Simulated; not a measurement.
Consider the following.

```
CELL_PARAMETERS angstrom
      2.55354     1.47429     4.48190
     -2.55354     1.47429     4.48190
      0.00000    -2.94857     4.48190
ATOMIC_POSITIONS crystal
  Li 0.75000 0.75000 0.75000
  Li 0.25000 0.25000 0.25000
  Nb 0.00000 0.00000 0.00000
  Nb 0.50000 0.50000 0.50000
  O  0.62211 0.87789 0.25000
  O  0.37789 0.12211 0.75000
  O  0.25000 0.62211 0.87789
  O  0.75000 0.37789 0.12211
  O  0.87789 0.25000 0.62211
  O  0.12211 0.75000 0.37789
```

No spin polarisation.

Calculations: unnamed code, PBEsol, PAW, cutoff 420 eV, no spin-orbit coupling. k-mesh 8×8×8 (Γ-centred); smearing 0.05 eV (Fermi–Dirac).

Question: Estimate the band gap.

Answer: 2.67 eV.

Question: Predict the valence-band top at Γ (three highest levels, from the VBM).

Answer: 0.00, -0.22, -0.22 eV.

Load acts through the strain it causes; cell and atoms are relaxed under it. Whether these cells are dynamically stable was not tested. Competing high-pressure phases were not computed. The cell was made from paraelectric LiNbO3 (space group R-3c, No. 167; the high-temperature phase, not the ferroelectric R3c ground state) by this change: pressure 7.5 GPa.
